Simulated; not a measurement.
**ZnF2: response to strain**

The parent structure is ZnF₂ in the rutile structure (space group P4_2/mnm, No. 136; a = 4.717 Å, c = 3.129 Å).

Strains are applied to the cell and any free atomic positions relax.

The values are results of PBEsol (PAW; 420 eV plane waves; no SOC), not measurements.

Notes on the quantities. pressure: mean of the normal stresses, compression positive.

```csv
variant,electron mass,pressure,width of the top valence band,volume per atom
base,"0.40 mₑ along c, 0.44 mₑ across (at Γ)",0.00 GPa,1.21 eV,11.60 Å³
isotropic strain −3.00 %,"0.41 mₑ along c, 0.44 mₑ across (at Γ)",12.87 GPa,1.44 eV,10.59 Å³
isotropic strain −2.40 %,"0.41 mₑ along c, 0.44 mₑ across (at Γ)",9.82 GPa,1.40 eV,10.79 Å³
isotropic strain −1.80 %,"0.41 mₑ along c, 0.44 mₑ across (at Γ)",7.03 GPa,1.35 eV,10.99 Å³
isotropic strain −1.20 %,"0.41 mₑ along c, 0.44 mₑ across (at Γ)",4.47 GPa,1.31 eV,11.19 Å³
isotropic strain −0.60 %,"0.40 mₑ along c, 0.44 mₑ across (at Γ)",2.13 GPa,1.26 eV,11.40 Å³
```

The levels and masses belong to the bands next to the band gap. Effective masses come from finite differences of ±0.01 Å⁻¹. Whether these cells are dynamically stable was not tested.
